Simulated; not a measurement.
Consider MoSi2 (space group I4/mmm, No. 139; a = 3.217 Å, c = 7.875 Å; relaxed with 0.1 eV smearing). Axes: x, y, z lie along a, b, c of the conventional cell.

Method: PBE/PAW, no SOC.

The change: uniaxial strain ε_xx = −2.87 %, all other strain components held at zero, atoms relaxed at fixed cell.

**Question.** Predict the stress tensor and what it implies for the stiffness.

**Answer.** Stress of the strained cell less that of the base (GPa, compression positive):
```
   12.1     0.0     0.0
    0.0     3.6     0.0
    0.0     0.0     2.8
```

Then −Δσ_ii/ε with ε = -0.0287 gives secant stiffness values (nonlinear terms included at this strain): C11 ≈ 421 GPa, C12 ≈ 125 GPa and C13 ≈ 99 GPa.

As a check, the harmonic strain energy −½ V₀ Δσ:ε is 15 meV/atom; the computed energy rise is 14 meV/atom.

Stability against distortions was not tested. All final runs are without spin polarisation.
